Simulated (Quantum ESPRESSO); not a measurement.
Quantum ESPRESSO run on In₂Pt (Fm-3m, 3 atoms in the cell): self-consistent single point

Method: PBEsol, PseudoDojo standard norm-conserving (PBESOL) pseudopotentials (plane waves; Quantum ESPRESSO).

The input file:

```fortran
&control
 calculation = 'scf',
 prefix = 'in2pt',
 outdir = './tmp/',
 pseudo_dir = './',
 tprnfor = .true.,
 tstress = .true.,
/
&system
 ibrav = 0,
 nat = 3,
 ntyp = 2,
 ecutwfc = 85,
 occupations = 'smearing',
 smearing = 'methfessel-paxton',
 degauss = 0.0073499,
/
&electrons
 conv_thr = 1.0d-10,
 mixing_beta = 0.3,
/
ATOMIC_SPECIES
Pt   195.0840  Pt.upf
In   114.8180  In.upf
ATOMIC_POSITIONS crystal
Pt    0.0000000000    0.0000000000    0.0000000000
In    0.2500000000    0.2500000000    0.2500000000
In    0.7500000000    0.7500000000    0.7500000000
K_POINTS automatic
7 7 7  0 0 0
CELL_PARAMETERS angstrom
   0.0000000000     3.1820000000     3.1820000000
   3.1820000000     0.0000000000     3.1820000000
   3.1820000000     3.1820000000     0.0000000000
```

Output (repeated stretches shortened):

```
     Message from routine setup:
     using ibrav=0 with symmetry is DISCOURAGED, use correct ibrav instead
     G-vector sticks info
     --------------------
     sticks:   dense  smooth     PW     G-vecs:    dense   smooth      PW
     Sum        1675    1675    499                45863    45863    7119

     bravais-lattice index     =            0
     lattice parameter (alat)  =       8.5038  a.u.
     unit-cell volume          =     434.8376 (a.u.)^3
     number of atoms/cell      =            3
     number of atomic types    =            2
     number of electrons       =        44.00
     number of Kohn-Sham states=           26
     kinetic-energy cutoff     =      85.0000  Ry
     charge density cutoff     =     340.0000  Ry
     scf convergence threshold =      1.0E-10
     mixing beta               =       0.3000
     number of iterations used =            8  plain     mixing
     Exchange-correlation= PBESOL
                           (   1   4  10   8   0   0   0)

     crystal axes: (cart. coord. in units of alat)
               a(1) = (   0.000000   0.707107   0.707107 )
               a(2) = (   0.707107   0.000000   0.707107 )
               a(3) = (   0.707107   0.707107   0.000000 )

     reciprocal axes: (cart. coord. in units 2 pi/alat)
               b(1) = ( -0.707107  0.707107  0.707107 )
               b(2) = (  0.707107 -0.707107  0.707107 )
               b(3) = (  0.707107  0.707107 -0.707107 )

     ./Pt.upf
     Pseudo is Norm-conserving + core correction, Zval = 18.0
     Using radial grid of 1358 points,  8 beta functions with:

     ./In.upf
     Pseudo is Norm-conserving + core correction, Zval = 13.0
     Using radial grid of 1940 points,  6 beta functions with:

     atomic species   valence    mass     pseudopotential
     Pt               18.00   195.08400     Pt( 1.00)
     In               13.00   114.81800     In( 1.00)

     48 Sym. Ops., with inversion, found

   Cartesian axes

     site n.     atom                  positions (alat units)
         1        Pt     tau(   1) = (   0.0000000   0.0000000   0.0000000  )
         2        In     tau(   2) = (   0.3535534   0.3535534   0.3535534  )
         3        In     tau(   3) = (   1.0606602   1.0606602   1.0606602  )

     number of k points=    20  Methfessel-Paxton smearing, width (Ry)=  0.0073
                       cart. coord. in units 2pi/alat
        k(    1) = (   0.0000000   0.0000000   0.0000000), wk =   0.0058309
        k(    2) = (   0.1010153   0.1010153  -0.1010153), wk =   0.0466472
        k(    3) = (   0.2020305   0.2020305  -0.2020305), wk =   0.0466472
   [... 17 lines left out ...]

     Dense  grid:    45863 G-vectors     FFT dimensions: (  50,  50,  50)

     Initial potential from superposition of free atoms

     starting charge      43.9929, renormalised to      44.0000

     Self-consistent Calculation

     iteration #  1     ecut=    85.00 Ry     beta= 0.30
     Davidson diagonalization with overlap
     ethr =  1.00E-02,  avg # of iterations =  4.2

     Threshold (ethr) on eigenvalues was too large:
     Diagonalizing with lowered threshold

     Davidson diagonalization with overlap
     ethr =  1.55E-04,  avg # of iterations =  5.2

     total energy              =    -526.40480902 Ry
     estimated scf accuracy    <       0.08538597 Ry

     iteration #  2     ecut=    85.00 Ry     beta= 0.30
     Davidson diagonalization with overlap
     ethr =  1.94E-04,  avg # of iterations =  2.0

     total energy              =    -526.40671869 Ry
     estimated scf accuracy    <       0.02042639 Ry

     iteration #  3     ecut=    85.00 Ry     beta= 0.30
     Davidson diagonalization with overlap
     ethr =  4.64E-05,  avg # of iterations =  1.3

     total energy              =    -526.40631090 Ry
     estimated scf accuracy    <       0.00590410 Ry

   [... 8 blocks of this kind left out ...]

     iteration # 12     ecut=    85.00 Ry     beta= 0.30
     Davidson diagonalization with overlap
     ethr =  3.51E-12,  avg # of iterations =  2.5

     total energy              =    -526.40675810 Ry
     estimated scf accuracy    <          1.4E-09 Ry

     iteration # 13     ecut=    85.00 Ry     beta= 0.30
     Davidson diagonalization with overlap
     ethr =  3.24E-12,  avg # of iterations =  2.0

     End of self-consistent calculation

          k = 0.0000 0.0000 0.0000 (  5769 PWs)   bands (ev):

   -84.7651 -38.8961 -38.8961 -38.8961  -0.9928  -0.9928  -0.8042  -0.8042
    -0.8042  -0.4775  -0.4775  -0.4775  -0.2410  -0.2410   3.7539   9.4895
     9.4895   9.4895  10.8804  10.8804  14.7421  18.1905  18.1905  18.1905
    18.4934  18.4934

          k = 0.1010 0.1010-0.1010 (  5775 PWs)   bands (ev):

   -84.7651 -38.8963 -38.8961 -38.8961  -0.9570  -0.9570  -0.8048  -0.7874
    -0.7874  -0.4922  -0.4922  -0.4841  -0.2814  -0.2814   4.0140   9.1784
     9.5899   9.5899  10.8333  10.8333  14.5305  16.0503  17.1064  17.1064
    19.0603  19.0621

   [... 18 blocks of this kind left out ...]

     the Fermi energy is    13.7237 ev

!    total energy              =    -526.40675810 Ry
     estimated scf accuracy    <          3.0E-11 Ry
     smearing contrib. (-TS)   =      -0.00000479 Ry
     internal energy E=F+TS    =    -526.40675331 Ry

     The total energy is F=E-TS. E is the sum of the following terms:
     one-electron contribution =    -169.98289346 Ry
     hartree contribution      =     115.77093040 Ry
     xc contribution           =    -126.77274636 Ry
     ewald contribution        =    -345.42204389 Ry

     convergence has been achieved in  13 iterations

     Forces acting on atoms (cartesian axes, Ry/au):

     atom    1 type  1   force =     0.00000000    0.00000000    0.00000000
   [... zero for the other atoms too ...]

     Total force =     0.000000     Total SCF correction =     0.000000

          total   stress  (Ry/bohr**3)                   (kbar)     P=        7.81
   0.00005309  -0.00000000  -0.00000000            7.81       -0.00       -0.00
  -0.00000000   0.00005309   0.00000000           -0.00        7.81        0.00
   0.00000000   0.00000000   0.00005309            0.00        0.00        7.81

   JOB DONE.
```

The run converged in 13 iterations.

The starting cell comes from a database of published, mostly measured structures (it also holds non-ambient and calculated ones), without a prior relaxation at this level. Spin polarisation is off.

Cost on one core of a shared machine: roughly 70 s.
